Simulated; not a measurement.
Coverage and cell size: H on the (100) surface of rock-salt NbC, in 1x1 (10 Å²) and 2x2 (40 Å²) cells (cut with top plane C + Nb), one adsorbate a cell. Energies against ½ H2(g), without zero-point or thermal terms. Heights are over the mean of the top host atoms. Symmetry kept H from moving sideways off its site, so a site listed here need not be a minimum.

Calculation: PBE (plane waves to 420 eV, PAW).

```
site, area an adsorbate  atoms  E_ads (eV)  height (Å)  Δ work function (eV)                      rough cost
-----------------------  -----  ----------  ----------  --------------------  ------------------------------
hollow C-C-Nb-Nb, 10 Å²      9        1.02        1.42                  1.35        roughly 2.5 core-minutes
hollow C-C-Nb-Nb, 40 Å²     33        0.85        1.43                   ___  around 13 core-minutes (rough)
top C, 10 Å²                 9        0.34        1.38                 -0.68    very roughly 80 core-seconds
top C, 40 Å²                33         ___        1.57                 -0.13    very roughly 11 core-minutes
top Nb, 10 Å²                9        0.81        1.81                  3.36         roughly 70 core-seconds
top Nb, 40 Å²               33         ___        1.90                  1.16   around 6 core-minutes (rough)
```

### Question
Complete the blanks.

### Answer

- hollow C-C-Nb-Nb, 40 Å², Δ work function (eV): 0.50
- top C, 40 Å², E_ads (eV): 0.30
- top Nb, 40 Å², E_ads (eV): 0.35
